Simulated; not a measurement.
# How far to go with the k-point mesh: CdSe (P3m1, 4 atoms in the cell)

```
CELL_PARAMETERS angstrom
      2.14355    -3.71274     0.00000
      2.14355     3.71274     0.00000
      0.00000     0.00000     6.98897
ATOMIC_POSITIONS crystal
  Cd 0.66667 0.33333 0.50715
  Cd 0.33333 0.66667 0.00000
  Se 0.66667 0.33333 0.87600
  Se 0.33333 0.66667 0.37600
```

Method of the run: PBEsol, default PAW files made with PBE (plane waves).

Base settings: basis.ecutwfc = 420 eV; kpoints.mp_grid.grid = 7 7 4; hamiltonian.xc = pbesol; hamiltonian.pseudopotentials = {kind: paw} (the program's default PAW files); scf.occupations.method = fermi_dirac; scf.occupations.width = 0.05 eV.

The second cell is the first with its lattice scaled by 0.98.

Only quantities that move along the ladder and can be compared are tabulated.

The count of work is k-points × plane waves × bands × iterations; it is no time. 

The starting cell has typed, rounded lattice constants, without a prior relaxation at this level. Its lattice was rescaled by up to half a per cent. One atom was moved a little off its site on purpose. The program's pressure includes its estimate of the finite-basis (Pulay) stress.

| kpoints.mp_grid.grid | free energy less the last step's (meV/atom) | energy of the compressed cell less the first (meV/atom) | pressure (GPa) | largest difference of a force vector from the last step's (eV/Å) | count of work / last |
|---|---|---|---|---|---|
| 2 2 1 | 258.39 | 37.83 | 1.83 | 0.186 | 0.0063 |
| 3 3 2 | 56.70 | 29.50 | 1.05 | 0.058 | 0.017 |
| 4 4 2 | 14.42 | 25.76 | 0.71 | 0.019 | 0.022 |
| 4 4 3 | 13.99 | 26.24 | 0.75 | 0.015 | 0.025 |
| 5 5 3 | 4.66 | 25.26 | 0.67 | 0.005 | 0.033 |
| 6 6 3 | 2.09 | 25.01 | 0.65 | 0.001 | 0.047 |
| 6 6 4 | 1.41 | 24.98 | 0.64 | 0.002 | 0.067 |
| 7 7 4 | 0.63 | 24.92 | 0.64 | 0.001 | 0.078 |
| 8 8 4 | 0.35 | 24.90 | 0.64 | 0.000 | 0.097 |
| 9 9 5 | 0.15 | 24.91 | 0.64 | 0.000 | 0.14 |
| 10 10 6 | 0.07 | 24.91 | 0.64 | 0.000 | 0.20 |
| 12 12 6 | 0.04 | 24.91 | 0.64 | 0.000 | 0.28 |
| 13 13 7 | 0.02 | 24.92 | 0.64 | 0.000 | 0.35 |
| 14 14 8 | 0.01 | 24.92 | 0.64 | 0.000 | 0.47 |
| 16 16 9 | 0.00 | 24.92 | 0.64 | 0.000 | 0.65 |
| 17 17 9 | 0.00 | 24.92 | 0.64 | 0.000 | 0.72 |
| 19 19 10 | 0.00 | 24.92 | 0.64 | 0.000 | 1.0 |

Coarsest kpoints.mp_grid.grid that holds the free energy within 0.5 meV/atom of the last step, with all finer ones: 8 8 4, at 0.097 of the last step's count of work; the step before is off by 0.63 meV/atom.

Coarsest kpoints.mp_grid.grid that holds the energy of the compressed cell less the first within 2 meV/atom of the last step, with all finer ones: 4 4 2, at 0.022 of the last step's count of work; the step before is off by 4.6 meV/atom.

Coarsest kpoints.mp_grid.grid that holds the pressure within 0.5 GPa of the last step, with all finer ones: 3 3 2, at 0.017 of the last step's count of work; the step before is off by 1.2 GPa.

The energy difference between the two cells stays within 1 meV/atom of the last step's from 5 5 3 on, the total only from 7 7 4 on: much of the error is common to both cells and cancels.

Two neighbours can agree and both be off: 4 4 2 and 4 4 3 differ by 0.43 meV/atom in the free energy, yet lie about 14 meV/atom from the last step.

Keys are those of the program.
